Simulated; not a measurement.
## TlBr, response to strain

The reference is TlBr in the CsCl type structure (space group Pm-3m, No. 221).

```
TlBr
1.0
    4.05322     0.00000     0.00000
    0.00000     4.05322     0.00000
    0.00000     0.00000     4.05322
Tl Br
1 1
Direct
  0.00000   0.00000   0.00000
  0.50000   0.50000   0.50000
```

Cartesian axes are those of the cell as printed.

Strains are applied to the cell and any free atomic positions relax; under biaxial strain the out-of-plane vector relaxes too.

Computed with DFT with PBE, PAW potentials and a 420 eV plane-wave cutoff, no spin-orbit coupling.

Candidates:
(a) biaxial strain −2.50 %, plane normal [001], relaxed out of plane
(b) biaxial strain −1.50 %, plane normal [001], relaxed out of plane
(c) biaxial strain −1.00 %, plane normal [001], relaxed out of plane

Notes on the quantities. energy relative to the base: free energy F.

Problem. Order them by energy relative to the base, highest first.

Solution. (a) biaxial strain −2.50 %, plane normal [001], relaxed out of plane (+5.3 meV/atom), (b) biaxial strain −1.50 %, plane normal [001], relaxed out of plane (+1.9 meV/atom), (c) biaxial strain −1.00 %, plane normal [001], relaxed out of plane (+0.8 meV/atom)

No phonon test of stability was made.
